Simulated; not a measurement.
## Gap of a stack of sheets at several levels: stacks of three to six sheets

On the PBE+D3(BJ) geometry and on sampled points. Unlike sheets are strained to one cell, and a name doesn't fix every registry or face. The four arsenene sheets of row 3 lie unshifted on each other, while the five of row 8 are stacked with a shift of (1/3, 2/3), so their gaps don't show the effect of thickness alone. The WS2 stacks of rows 6 and 12 may differ in registry too, and shouldn't be read as a trend with thickness. GaN-ML is a flat honeycomb sheet of GaN, not a slice of wurtzite. Rows are the cases that had run and converged at both levels, not a random draw. Left out are close starts of contacts and stacks whose levels ran on geometries that differ and some materials kept out of this collection; a table shows part of the rows.

Plane-wave PAW runs of the program at 420 eV; SOC marks spin–orbit coupling, which the other levels lack. These are levels of theory set side by side, not measurements.

```
system                                                                   PBE (eV)     PBE+SOC
-----------------------------------------------------------------------  --------  ----------
(1) MoS2 on MoS2 on MoS2 on MoS2 (12 atoms)                                  0.88        0.85
(2) PtSe2 on PtSe2 on PtSe2 on PtSe2 (12 atoms)                              0.22  (withheld)
(3) arsenene on arsenene on arsenene on arsenene (8 atoms)                   0.00  (withheld)
(4) PtS2 on PtS2 on PtS2 (9 atoms)                                           1.08  (withheld)
(5) GaN-ML on GaN-ML on GaN-ML (6 atoms)                                     1.10  (withheld)
(6) WS2 on WS2 on WS2 (9 atoms)                                              1.23  (withheld)
(7) SnS2 on SnS2 on SnS2 (9 atoms)                                           1.34        1.34
(8) arsenene on arsenene on arsenene on arsenene on arsenene (10 atoms)      0.62  (withheld)
(9) WSe2 on WSe2 on WSe2 (9 atoms)                                           1.13        1.00
(10) antimonene on antimonene on antimonene on antimonene (8 atoms)          0.40        0.31
(11) arsenene on arsenene on arsenene (6 atoms)                              0.00        0.00
(12) WS2 on WS2 on WS2 on WS2 (12 atoms)                                     1.40        1.26
```

### Question
Complete the blanks.

### Answer

- (2) PtSe2 on PtSe2 on PtSe2 on PtSe2 (12 atoms), PBE+SOC: 0.18
- (3) arsenene on arsenene on arsenene on arsenene (8 atoms), PBE+SOC: 0.00
- (4) PtS2 on PtS2 on PtS2 (9 atoms), PBE+SOC: 1.11
- (5) GaN-ML on GaN-ML on GaN-ML (6 atoms), PBE+SOC: 1.09
- (6) WS2 on WS2 on WS2 (9 atoms), PBE+SOC: 1.16
- (8) arsenene on arsenene on arsenene on arsenene on arsenene (10 atoms), PBE+SOC: 0.61

### Question
Over the rows of this table, how does PBE stand against the other levels (in eV)?

### Answer
```json
[
 {"against": "PBE+SOC", "rows": "12", "mean of PBE less it": "+0.041", "median": "+0.020", "mean size": "0.046", "largest size": "0.14"}
]
```
